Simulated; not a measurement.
A 216-atom cell of Sn on the Si site in silicon, charge 0, off equilibrium (a step of a relaxation). Method: PBE, PAW (plane waves to 420 eV). Γ-point k-points, no spin polarisation. The relaxation began from host sites, with small random moves.

```
216
Lattice="16.410 0.000 0.000 0.000 16.410 0.000 0.000 0.000 16.410" Properties=species:S:1:pos:R:3 pbc="T T T"
Sn    -0.017     0.007     0.014
Si     0.009     2.764     2.755
Si     1.472     1.483     1.460
Si     1.379     4.121     4.116
Si     2.771     0.016     2.765
Si     2.759     2.762     0.012
Si     4.118     1.376     4.121
Si     4.119     4.123     1.380
Si     0.001    -0.004     5.471
Si    -0.004     2.734     8.203
Si     1.368     1.370     6.836
Si     1.371     4.101     9.568
Si     2.732     0.001     8.207
Si     2.737     2.740     5.479
Si     4.108     1.368     9.570
Si     4.106     4.106     6.843
Si     0.001     0.004    10.939
Si    -0.003     2.777    13.648
Si     1.374     1.371    12.298
Si     1.369     4.112    15.045
Si     2.761    -0.007    13.628
Si     2.740     2.739    10.937
Si     4.106     1.366    15.038
Si     4.106     4.104    12.306
Si     0.001     5.475     0.000
Si     0.002     8.207     2.732
Si     1.368     6.840     1.367
Si     1.366     9.573     4.101
Si     2.740     5.482     2.742
Si     2.733     8.207     0.002
Si     4.104     6.843     4.109
Si     4.102     9.572     1.371
Si    -0.002     5.475     5.472
Si     0.000     8.201     8.201
Si     1.371     6.838     6.836
Si     1.369     9.569     9.567
Si     2.735     5.468     8.205
Si     2.738     8.207     5.473
Si     4.101     6.837     9.570
Si     4.105     9.572     6.835
Si     0.006     5.475    10.933
Si    -0.001     8.203    13.673
Si     1.365     6.837    12.305
Si     1.364     9.570    15.041
Si     2.736     5.473    13.672
Si     2.736     8.201    10.935
Si     4.102     6.842    15.039
Si     4.104     9.566    12.303
Si    -0.005    10.938    -0.001
Si     0.009    13.628     2.755
Si     1.373    12.303     1.368
Si     1.369    15.044     4.102
Si     2.743    10.937     2.738
Si     2.747    13.643    -0.001
Si     4.106    12.306     4.103
Si     4.106    15.043     1.367
Si    -0.003    10.935     5.474
Si     0.000    13.672     8.206
Si     1.369    12.307     6.835
Si     1.370    15.043     9.572
Si     2.732    10.939     8.201
Si     2.736    13.675     5.468
Si     4.105    12.302     9.570
Si     4.102    15.043     6.839
Si    -0.004    10.933    10.934
Si    -0.011    13.643    13.629
Si     1.375    12.294    12.290
Si     1.460    14.965    14.933
Si     2.735    10.932    13.669
Si     2.741    13.671    10.931
Si     4.113    12.291    15.036
Si     4.120    15.030    12.293
Si     5.469    -0.002    -0.005
Si     5.479     2.738     2.739
Si     6.836     1.368     1.367
Si     6.842     4.108     4.106
Si     8.203     0.001     2.732
Si     8.203     2.735     0.003
Si     9.570     1.368     4.099
Si     9.571     4.102     1.372
Si     5.476    -0.005     5.474
Si     5.473     2.735     8.203
Si     6.838     1.371     6.836
Si     6.840     4.104     9.574
Si     8.205     0.002     8.207
Si     8.207     2.737     5.468
Si     9.573     1.367     9.570
Si     9.572     4.102     6.837
Si     5.477     0.001    10.933
Si     5.468     2.739    13.676
Si     6.840     1.366    12.310
Si     6.840     4.099    15.043
Si     8.205    -0.002    13.677
Si     8.207     2.732    10.942
Si     9.574     1.365    15.043
Si     9.572     4.105    12.306
Si     5.474     5.474    -0.008
Si     5.469     8.205     2.738
Si     6.835     6.840     1.366
Si     6.836     9.572     4.102
Si     8.204     5.475     2.734
Si     8.204     8.205    -0.004
Si     9.571     6.840     4.101
Si     9.571     9.572     1.370
Si     5.469     5.470     5.474
Si     5.469     8.206     8.206
Si     6.839     6.835     6.841
Si     6.835     9.572     9.570
Si     8.205     5.472     8.206
Si     8.206     8.203     5.470
Si     9.573     6.840     9.573
Si     9.568     9.572     6.839
Si     5.471     5.467    10.937
Si     5.469     8.203    13.671
Si     6.836     6.835    12.306
Si     6.840     9.570    15.043
Si     8.207     5.467    13.674
Si     8.202     8.203    10.938
Si     9.572     6.836    15.042
Si     9.568     9.571    12.309
Si     5.475    10.935     0.004
Si     5.471    13.675     2.737
Si     6.840    12.308     1.370
Si     6.840    15.041     4.105
Si     8.202    10.938     2.735
Si     8.207    13.671     0.003
Si     9.572    12.306     4.104
Si     9.574    15.038     1.367
Si     5.471    10.943     5.468
Si     5.472    13.675     8.202
Si     6.839    12.310     6.837
Si     6.838    15.038     9.568
Si     8.205    10.938     8.203
Si     8.208    13.677     5.473
Si     9.571    12.306     9.575
Si     9.572    15.046     6.839
Si     5.468    10.937    10.940
Si     5.473    13.672    13.681
Si     6.836    12.303    12.307
Si     6.841    15.039    15.046
Si     8.204    10.938    13.672
Si     8.201    13.671    10.938
Si     9.573    12.305    15.043
Si     9.568    15.043    12.304
Si    10.939     0.001    -0.001
Si    10.936     2.736     2.738
Si    12.305     1.369     1.366
Si    12.304     4.104     4.104
Si    13.654    -0.001     2.751
Si    13.639     2.769    -0.019
Si    15.044     1.366     4.100
Si    15.037     4.106     1.364
Si    10.937    -0.001     5.470
Si    10.941     2.732     8.200
Si    12.310     1.366     6.831
Si    12.303     4.103     9.568
Si    13.672    -0.003     8.203
Si    13.677     2.735     5.462
Si    15.041     1.369     9.570
Si    15.040     4.104     6.837
Si    10.937    -0.004    10.935
Si    10.938     2.738    13.672
Si    12.298     1.374    12.294
Si    12.291     4.119    15.034
Si    13.661    -0.020    13.636
Si    13.673     2.736    10.933
Si    14.964     1.464    14.929
Si    15.030     4.116    12.289
Si    10.934     5.477     0.006
Si    10.940     8.207     2.733
Si    12.307     6.840     1.366
Si    12.305     9.573     4.105
Si    13.672     5.473     2.736
Si    13.676     8.203    -0.003
Si    15.042     6.842     4.101
Si    15.043     9.572     1.365
Si    10.939     5.467     5.469
Si    10.936     8.206     8.203
Si    12.303     6.840     6.837
Si    12.305     9.570     9.570
Si    13.671     5.469     8.203
Si    13.674     8.207     5.472
Si    15.042     6.834     9.570
Si    15.039     9.569     6.839
Si    10.936     5.470    10.940
Si    10.937     8.203    13.676
Si    12.302     6.844    12.305
Si    12.303     9.571    15.041
Si    13.671     5.480    13.670
Si    13.672     8.204    10.935
Si    15.040     6.836    15.039
Si    15.041     9.572    12.303
Si    10.934    10.936     0.000
Si    10.938    13.672     2.736
Si    12.297    12.294     1.373
Si    12.296    15.031     4.113
Si    13.671    10.936     2.737
Si    13.642    13.648    -0.029
Si    15.033    12.295     4.114
Si    14.951    14.937     1.442
Si    10.937    10.937     5.470
Si    10.935    13.674     8.206
Si    12.305    12.303     6.840
Si    12.302    15.041     9.570
Si    13.673    10.937     8.207
Si    13.671    13.676     5.473
Si    15.041    12.305     9.572
Si    15.042    15.042     6.843
Si    10.939    10.938    10.942
Si    10.935    13.671    13.670
Si    12.309    12.306    12.304
Si    12.303    15.042    15.036
Si    13.669    10.931    13.671
Si    13.669    13.669    10.929
Si    15.039    12.303    15.032
Si    15.040    15.033    12.294
```

Which atoms (counted from 1) feel the largest forces, and how much energy is released by the end of this relaxation?


```csv
atom,Fx,Fy,Fz,size (eV/Å)
Sn1,0.31,0.07,-0.15,0.35
Si200,-0.15,-0.18,0.26,0.35
Si167,-0.31,0.03,0.06,0.32
Si6,0.18,0.14,-0.21,0.31
```
Relaxation lowers the energy by 0.062 eV.
